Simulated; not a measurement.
Cell A: BaTiO3 (cubic perovskite, Pm-3m), 5 atoms in the cell; spin state with PBE: run without spin, k-point mesh 8×8×8 on the run's own vectors.
```cif
data_BaO3Ti
_chemical_formula_sum 'Ba1 Ti1 O3'
_space_group_name_H-M_alt 'P 1'
_space_group_IT_number 1
_cell_length_a 4.01920
_cell_length_b 4.01920
_cell_length_c 4.01920
_cell_angle_alpha 90.000
_cell_angle_beta 90.000
_cell_angle_gamma 90.000
loop_
_space_group_symop_operation_xyz
  'x, y, z'
loop_
_atom_site_label
_atom_site_type_symbol
_atom_site_fract_x
_atom_site_fract_y
_atom_site_fract_z
_atom_site_occupancy
Ba1 Ba 0.50000 0.50000 0.50000 1
Ti1 Ti 0.00000 0.00000 0.00000 1
O1 O 0.50000 0.00000 0.00000 1
O2 O 0.00000 0.50000 0.00000 1
O3 O 0.00000 0.00000 0.50000 1
```

Cell B: BaTiO3 (P4mm), 5 atoms in the cell; spin state with PBE: run without spin, k-point mesh 8×8×8 on the run's own vectors.
Space group P4mm (No. 99); a = b = 3.9845 Å, c = 4.2054 Å, α = β = γ = 90.00°

```json
[
 {"atom": "Ba", "site": "1b", "symmetry": "4mm", "x": "0.5000", "y": "0.5000", "z": "0.5915"},
 {"atom": "Ti", "site": "1a", "symmetry": "4mm", "x": "0.0000", "y": "0.0000", "z": "0.1089"},
 {"atom": "O", "site": "2c", "symmetry": "2mm.", "x": "0.0000", "y": "0.5000", "z": "0.0601"},
 {"atom": "O", "site": "1a", "symmetry": "4mm", "x": "0.0000", "y": "0.0000", "z": "0.5395"}
]
```

Cell C: BaTiO3 (R3m), 5 atoms in the cell; spin state with PBE: run without spin, k-point mesh 8×8×8 on the run's own vectors.
```yaml
crystal:
  lattice:
    - [2.86378, 1.65340, 2.35704]
    - [-2.86378, 1.65340, 2.35704]
    - [0.00000, -3.30680, 2.35704]
  atoms:
    - { symbol: Ba, position: [0.99646, 0.99646, 0.99646] }
    - { symbol: Ti, position: [0.48216, 0.48216, 0.48216] }
    - { symbol: O, position: [0.51319, 0.51319, 0.02391] }
    - { symbol: O, position: [0.51319, 0.02391, 0.51319] }
    - { symbol: O, position: [0.02391, 0.51319, 0.51319] }
```

All numbers come from an electronic-structure code, plane waves with PAW, its PAW set soft_1, cutoff 500 eV. The structures are at rest with PBE; other levels are single points on them. Neutral cells; Fermi-Dirac smearing of at most 0.05 eV in the solids, energies taken to zero width. The lattices are those relaxed with PBE, so at other levels the solids can be strained. No structure search was made; lower ones may exist. Spin-orbit coupling is left out. A dispersion term ran beside these levels; it doesn't touch the electrons. Gaps are highest filled to lowest empty Kohn-Sham level on the run's k-point mesh, states of defects and surfaces included; edges off the mesh make the true gap smaller, and under 0.08 eV counts as none; a gap is called direct where the least direct separation is within 0.02 eV of it.

Problem. Put the candidates in order of band gap (eV), lowest first, for r2SCAN.

Solution. A (2.13 (indirect)), B (2.21 (indirect)), C (3.00 (indirect))
